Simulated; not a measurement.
**A computed series for TaC: response to strain**

The reference is TaC in the rock salt structure (space group Fm-3m, No. 225; a = 4.463 Å; relaxed with 0.1 eV smearing). Axes: x, y, z lie along the cube axes.

Strains are applied to the cell and any free atomic positions relax; under biaxial strain the out-of-plane vector relaxes too; under stress the whole cell relaxes.

Computed with r2SCAN/PAW, no spin-orbit coupling, earlier PAW set.

Notes on the quantities. pressure: mean of the normal stresses, compression positive; energy relative to the base: free energy F.

| case | pressure | energy relative to the base | shortest interatomic distance |
|---|---|---|---|
| base | 0.0 GPa | 0 meV/atom | 2.231 Å |
| biaxial strain −3.51 %, plane normal [001], relaxed out of plane | 24.2 GPa | +81 meV/atom | 2.153 Å |
| biaxial strain −0.66 %, plane normal [001], relaxed out of plane | 3.8 GPa | +2.6 meV/atom | 2.217 Å |
| biaxial strain +1.73 %, plane normal [111], relaxed out of plane | -7.2 GPa | +13 meV/atom | 2.248 Å |
| isotropic strain +1.74 % | -15.7 GPa | +30 meV/atom | 2.270 Å |
| isotropic strain +5.07 % | -36.8 GPa | +0.232 eV/atom | 2.345 Å |
| uniaxial strain ε_zz = −4.29 % | 17.8 GPa | +56 meV/atom | 2.136 Å |
| uniaxial stress, 8 GPa compression along x | – | +2.9 meV/atom | 2.208 Å |
| tensor shear ε_xy = −0.62 % | 0.0 GPa | +1.0 meV/atom | 2.231 Å |
| tensor shear ε_xy = −2.13 % | 0.2 GPa | +12 meV/atom | 2.231 Å |

Beyond what the load breaks, stability against distortions was not tested. The final runs are not spin-polarised. An odd electron count without spin: TaC.
